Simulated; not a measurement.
Step 3 of the relaxation of Pb on the B site + N vacancy in zinc-blende BN, charge +2: positions (Å) and forces (eV/Å). These are PBE, PAW (plane waves to 420 eV) values and carry that method's errors. 2×2×2 shifted k-points, no spin polarisation. The relaxation began from the geometry relaxed at the charge before, with small random moves.

```
63
Lattice="7.2497 0.0000 0.0000 0.0000 0.0000 -7.2497 0.0000 7.2497 0.0000" Properties=species:S:1:pos:R:3:forces:R:3 pbc="T T T"
Pb     0.4024    -0.4044    -0.4019   -0.1884    0.1523    0.1858
B     -0.0313     1.8775    -1.8530   -0.0852   -0.5787    0.3386
B      1.8514     1.8705     0.0328   -0.2627   -0.3500    0.0989
B      1.9968     0.1927    -1.9946   -0.2423   -0.1749    0.1712
N      0.9001     2.7193    -0.9016    0.1702    0.2462   -0.1227
N      0.9056     0.9272    -2.7351    0.1557    0.2063   -0.1633
N      2.7370     0.9271    -0.9060    0.1686    0.1798   -0.1241
N      2.7078     2.7391    -2.7073    0.2653    0.0770   -0.1916
B     -0.0020     3.5981    -0.0029    0.0744    0.0419    0.1666
B     -0.1992     5.2424    -2.0027    0.1476    0.4252    0.3535
B      2.0050     5.2457     0.1962   -0.4200    0.3264   -0.0183
B      1.8052     3.6252    -1.7994   -0.3571    0.0010    0.2251
N      0.8938     4.5398    -2.7052    0.0198   -0.1560   -0.0770
N      2.7038     4.5394    -0.8934    0.2804   -0.0870   -0.0871
N      2.7024     6.3514    -2.7038    0.2194   -0.0473   -0.0593
B     -0.0047    -0.0002    -3.6461    0.1370   -0.0542   -0.0075
B      0.0048     1.8209    -5.4242    0.2316   -0.4020   -0.4142
B      1.8375     1.8579    -3.6422   -0.3578   -0.3982    0.0455
B      1.8509     0.0265    -5.3724   -0.2824    0.1219   -0.3866
N      0.9053     2.7293    -4.5159    0.0718    0.1610    0.1362
N      1.0380     1.0074    -6.2381    0.0324    0.0216    0.0354
N      2.7415     0.9153    -4.5083    0.3040    0.1614    0.1033
N      2.7435     2.7375    -6.3305    0.2138    0.0877    0.1020
B     -0.0249     3.6010    -3.6426    0.0853    0.1294    0.0392
B     -0.0306     5.3893    -5.3731   -0.0571    0.5099   -0.4311
B      1.7996     5.4402    -3.6182   -0.1760    0.4347   -0.0568
B      1.8354     3.6030    -5.3913   -0.2595    0.0830   -0.2674
N      0.9009     6.3475    -4.5257    0.0614   -0.2591    0.2428
N      0.9075     4.5131    -6.3188    0.1612   -0.2913    0.0694
N      2.7092     4.5378    -4.5062    0.1863   -0.2575    0.0586
N      2.7347     6.3395    -6.3185    0.2631   -0.1398    0.1069
B      3.6505     0.0000     0.0029   -0.0880   -0.0678    0.0039
B      3.6425     1.8571    -1.8351   -0.0551   -0.3558    0.3171
B      5.4271     1.8230    -0.0060    0.3667   -0.4682   -0.1210
B      5.3746     0.0296    -1.8521    0.3709    0.0787    0.3540
N      4.5169     2.7304    -0.9041   -0.0911    0.1543   -0.1418
N      4.5094     0.9158    -2.7415   -0.1060    0.1786   -0.2402
N      6.2387     1.0089    -1.0382    0.0045    0.0453   -0.0446
N      6.3296     2.7374    -2.7428   -0.1131    0.1734   -0.2157
B      3.6474     3.6016     0.0244   -0.2108    0.1209   -0.0009
B      3.6290     5.4432    -1.8000   -0.2969    0.3571    0.2298
B      5.3803     5.3911     0.0308    0.2099    0.4426    0.1617
B      5.3914     3.6040    -1.8368    0.2381    0.0474    0.3498
N      4.5258     6.3463    -0.8992   -0.0703   -0.1802   -0.1574
N      4.5058     4.5385    -2.7078    0.0750   -0.2734   -0.1944
N      6.3206     4.5129    -0.9036   -0.1443   -0.2911   -0.3028
N      6.3189     6.3409    -2.7342   -0.1363   -0.2360   -0.2022
B      3.6474     0.0235    -3.6439   -0.2639   -0.1456    0.1177
B      3.6484     1.8174    -5.4291   -0.2022   -0.2983   -0.2529
B      5.4285     1.8194    -3.6452    0.2534   -0.3397    0.0890
B      5.4323    -0.0051    -5.4252    0.2000   -0.3091   -0.4057
N      4.5281     2.7181    -4.5281    0.0158    0.0433    0.0556
N      4.5397     0.8948    -6.3494   -0.0538    0.3239    0.2154
N      6.3507     0.8952    -4.5389   -0.2353    0.3244    0.1664
N      6.3529     2.7074    -6.3495   -0.2930    0.1550    0.1871
B      3.6203     3.6251    -3.6175   -0.1557    0.1600    0.0296
B      3.6453     5.4099    -5.3907   -0.1177    0.3441   -0.2510
B      5.3920     5.4080    -3.6425    0.2171    0.4193    0.0214
B      5.4305     3.6003    -5.4287    0.2253    0.1117   -0.2745
N      4.5164     6.3407    -4.5159   -0.0264   -0.0571    0.1229
N      4.5097     4.5045    -6.3307   -0.0462   -0.2697    0.1025
N      6.3305     4.5041    -4.5092   -0.0997   -0.3001    0.1696
N      6.2392     6.2077    -6.2391    0.0670   -0.0589    0.0400
```

The cell's energy here lies 0.087 eV above the relaxed end, reached after 5 steps.
